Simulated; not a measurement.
# A computed series for GaAs: alloy series

Start from GaAs in the zinc blende structure (space group F-43m, No. 216; a = 5.659 Å).

The other end (x = 1) is GaP in the zinc blende structure (space group F-43m, No. 216): 20.11 Å³/atom, gap 1.45 eV (both with PBEsol).

P replaces a fraction x of As; each row is one arrangement (x, atoms in the cell, starting space group or random), fully relaxed.

Levels (PAW): PBEsol (420 eV, without spin-orbit coupling); HSE06 (420 eV, no SOC).

Band gaps by level, all at the geometries relaxed with PBEsol:

```
case                          PBEsol    HSE06
---------------------------  -------  -------
base                         0.42 eV  1.40 eV
x(P) = 0.25, 8 atoms, P-4m2  0.73 eV  1.70 eV
x(P) = 0.75, 8 atoms, Cm     1.32 eV  2.13 eV
x(P) = 0.75, 8 atoms, Amm2   1.25 eV  2.00 eV
```

Single points use the geometry relaxed with PBEsol. These are small ordered cells, not random alloys; other orderings at the same x differ. No phonon test of stability was made.
